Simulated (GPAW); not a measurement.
A self-consistent single point of N2 (P6_3/mmc, 4 atoms in the cell) with GPAW.

Method: PBEsol, GPAW PAW datasets PBEsol (made by gpaw-setup) (plane waves; GPAW).

```
CELL_PARAMETERS angstrom
      4.16723     0.00000     0.00000
     -2.08361     3.60893     0.00000
      0.00000     0.00000     7.00600
ATOMIC_POSITIONS crystal
  N  0.33333 0.66667 0.32893
  N  0.66667 0.33333 0.67107
  N  0.66667 0.33333 0.82893
  N  0.33333 0.66667 0.17107
```

Reference input (self-consistent single point, DFT LDA (Perdew-Wang 92), plane waves, GPAW PAW datasets LDA (gpaw-data 1.0.1)): mode = pw; ecut = 900 eV; xc = LDA; kpts = 5 5 3; mesh shift (steps) = 0 0 0; occupations.name = fermi-dirac; occupations.width = 0 eV; nbands = -8; convergence.bands = -6; symmetry.symmorphic = false; symmetry.tolerance = 0.0005; maxiter = 100. This run's input differs from it in these lines:

```diff
@@ -15,3 +15,3 @@
 calc = GPAW(mode=PW(900),
-            xc='LDA',
+            xc='PBEsol',
             kpts=(5, 5, 3),
```

Its files differ too (potentials: GPAW PAW datasets PBEsol (made by gpaw-setup)).

Output, abridged:

```
     iter     time        total  log10-change:
                         energy   eigst   dens
iter:   1 --:--:--   -36.228334   +0.74
iter:   2 --:--:--   -36.097249   -0.71  -0.92
iter:   3 --:--:--   -34.720324   -0.44  -0.94
iter:   4 --:--:--   -34.903532   -1.08  -1.50
iter:   5 --:--:--   -34.891462   -2.12  -1.33
iter:   6 --:--:--   -34.912236   -2.80  -1.33
iter:   7 --:--:--   -36.745822   -0.82  -1.31
iter:   8 --:--:--   -34.640003   -0.56  -0.88
iter:   9 --:--:--   -34.644413   -2.02  -2.60
iter:  10 --:--:--   -34.649154c  -2.90  -2.48
iter:  11 --:--:--   -34.646351c  -4.20  -2.13
iter:  12 --:--:--   -34.643373c  -3.21  -2.24
iter:  13 --:--:--   -34.646672c  -3.17  -2.72
iter:  14 --:--:--   -34.643338c  -3.46  -2.30
iter:  15 --:--:--   -34.643281c  -4.25  -3.12
iter:  16 --:--:--   -34.643282c  -5.38  -3.78
iter:  17 --:--:--   -34.643287c  -6.29  -3.78
iter:  18 --:--:--   -34.643282c  -6.02  -3.67
iter:  19 --:--:--   -34.643282c  -7.55c -4.17c
Converged after 19 iterations.

Dipole moment: (-0.000000, 0.000000, 0.000000) |e|*Ang

Energy contributions relative to reference atoms: (reference = -5903.880359)

Kinetic:        +36.224086
Potential:      -45.782205
External:        +0.000000
XC:             -25.511181
Entropy (-ST):   +0.000000
Local:           +0.426018
SIC:             +0.000000
--------------------------
Free energy:    -34.643282
Extrapolated:   -34.643282

Showing only first 2 kpts
 Kpt  Band  Eigenvalues  Occupancy
  0     8     -7.29497    2.00000
  0     9     -6.20183    2.00000
  0    10      1.53957    0.00000
  0    11      1.53958    0.00000

  1     8     -6.97476    2.00000
  1     9     -6.43998    2.00000
  1    10      1.65070    0.00000
  1    11      1.65071    0.00000

Fermi level: -2.67234

Gap: 7.059 eV
Transition (v -> c):
   [... lines left out ...]
Direct gap: 7.328 eV
   [... lines left out ...]
Energy (eV): -34.643282

Forces in eV/Ang:
  0 N     0.00000    0.00000   -0.75451
  1 N     0.00000    0.00000    0.75451
  2 N     0.00000    0.00000   -0.75451
  3 N     0.00000    0.00000    0.75451

Stress tensor:
    -0.000317    -0.000000     0.000000
    -0.000000    -0.000317     0.000000
     0.000000     0.000000     0.015353
Stress (GPa, Voigt): [-0.0507 -0.0507  2.4599  0.      0.     -0.    ]
```

The run converged in 19 iterations. GPAW prints stress with tension positive. Against the reference run the largest force goes from 1.511 to 0.755 eV/Å and the gap on the mesh goes from 6.932 to 7.059 eV.

At such cutoffs GPAW's stress carries a finite-basis (Pulay) error, which enters relaxed cells too; its log prints stress with tension positive.

The starting cell comes from a database of computed structures (which also holds hypothetical and non-ambient phases and stackings), without a prior relaxation at this level.
